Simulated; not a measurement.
Faces of hcp Be in 1x1 cells, as slabs relaxed from ideal cuts; for each face the lowest of the symmetric, stoichiometric cuts and spin starts that were computed. The slabs keep the symmetry of their cuts; real faces may buckle, or reconstruct in larger cells. No spin-orbit coupling, no Hubbard U.

All values below come from PBE (plane waves to 420 eV, PAW).

```csv
face,cell area (Å²),outermost plane spacing of the ideal cut (Å),γ unrelaxed (J/m²),γ relaxed (J/m²),"work function, top face (eV)"
(0001),4.43,1.78,1.84,___,5.30
(10-10),8.07,0.65,2.00,___,4.52
(10-11),9.21,0.29,1.94,1.89,___
(11-20),13.98,1.13,2.18,2.11,4.06
(11-21),14.67,0.54,2.66,2.47,4.54
(11-22),16.55,0.96,2.61,2.47,4.80
(20-21),16.74,0.16,1.95,1.89,4.76
(21-30),21.36,0.25,2.19,2.08,4.22
(21-32),23.12,0.23,2.54,2.38,___
```

Question: Complete the blanks.

Answer: 
- (0001), γ relaxed (J/m²): 1.82
- (10-10), γ relaxed (J/m²): 1.92
- (10-11), work function, top face (eV): 5.04
- (21-32), work function, top face (eV): 4.69
